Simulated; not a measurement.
Start of a relaxation of fluorite-type NiSi2 (1 1 1) on silicon (1 1 1) (film strained to the substrate, faces as cut), prepared with a machine-learned potential:

```yaml
crystal:
  lattice:
    - [3.86787, 0.00000, -0.05364]
    - [1.93394, 3.34968, -0.03915]
    - [0.45539, 0.18626, 25.43823]
  atoms:
    - { symbol: Si, position: [0.05428, 0.81330, 0.07276] }
    - { symbol: Si, position: [0.71910, 0.47809, 0.04246] }
    - { symbol: Si, position: [0.39617, 0.15661, 0.19671] }
    - { symbol: Si, position: [0.06269, 0.82361, 0.16566] }
    - { symbol: Si, position: [0.72989, 0.48960, 0.32030] }
    - { symbol: Si, position: [0.39715, 0.15697, 0.28934] }
    - { symbol: Si, position: [0.05962, 0.81643, 0.44432] }
    - { symbol: Si, position: [0.72771, 0.48546, 0.41331] }
    - { symbol: Si, position: [0.38053, 0.13512, 0.56744] }
    - { symbol: Si, position: [0.04911, 0.80418, 0.53737] }
    - { symbol: Ni, position: [0.67894, 0.43518, 0.68730] }
    - { symbol: Ni, position: [0.00819, 0.76006, 0.80383] }
    - { symbol: Ni, position: [0.35404, 0.10515, 0.92141] }
    - { symbol: Si, position: [0.35025, 0.10532, 0.66016] }
    - { symbol: Si, position: [0.00879, 0.76477, 0.71225] }
    - { symbol: Si, position: [0.67513, 0.42820, 0.77769] }
    - { symbol: Si, position: [0.34365, 0.09434, 0.83150] }
    - { symbol: Si, position: [0.01665, 0.76544, 0.89645] }
    - { symbol: Si, position: [0.68983, 0.44135, 0.94938] }
```

Level of theory: PBE (plane waves to 420 eV, PAW). Scalar-relativistic, without spin–orbit coupling; the runs are not spin-polarised. Its k-point mesh 9×9×1, Fermi–Dirac width 0.05 eV.

Held fixed: cell quantities a, b, gamma; free forces relaxed under 0.04 eV/Å.

Task: What does it relax into, and how much energy is released?

Result: The energy falls by 0.229 eV, and the end is trigonal, space group P-3m1, but for tiny leftover displacements (with these, a tight symmetry search finds only Cm).

```yaml
crystal:
  lattice:
    - [3.86776, -0.00004, -0.06131]
    - [1.93379, 3.34963, -0.04907]
    - [0.41026, 0.14144, 25.82265]
  atoms:
    - { symbol: Si, position: [0.03761, 0.79326, 0.07541] }
    - { symbol: Si, position: [0.70425, 0.45989, 0.04514] }
    - { symbol: Si, position: [0.37080, 0.12644, 0.19771] }
    - { symbol: Si, position: [0.03748, 0.79310, 0.16721] }
    - { symbol: Si, position: [0.70412, 0.45986, 0.31999] }
    - { symbol: Si, position: [0.37081, 0.12654, 0.28947] }
    - { symbol: Si, position: [0.03709, 0.79289, 0.44223] }
    - { symbol: Si, position: [0.70378, 0.45958, 0.41174] }
    - { symbol: Si, position: [0.37031, 0.12609, 0.56430] }
    - { symbol: Si, position: [0.03703, 0.79281, 0.53403] }
    - { symbol: Ni, position: [0.70298, 0.45878, 0.68828] }
    - { symbol: Ni, position: [0.03597, 0.79145, 0.80471] }
    - { symbol: Ni, position: [0.37055, 0.12604, 0.92115] }
    - { symbol: Si, position: [0.36960, 0.12540, 0.65552] }
    - { symbol: Si, position: [0.03627, 0.79206, 0.71031] }
    - { symbol: Si, position: [0.70267, 0.45817, 0.77637] }
    - { symbol: Si, position: [0.36941, 0.12489, 0.83304] }
    - { symbol: Si, position: [0.03718, 0.79267, 0.89909] }
    - { symbol: Si, position: [0.70381, 0.45928, 0.95392] }
```
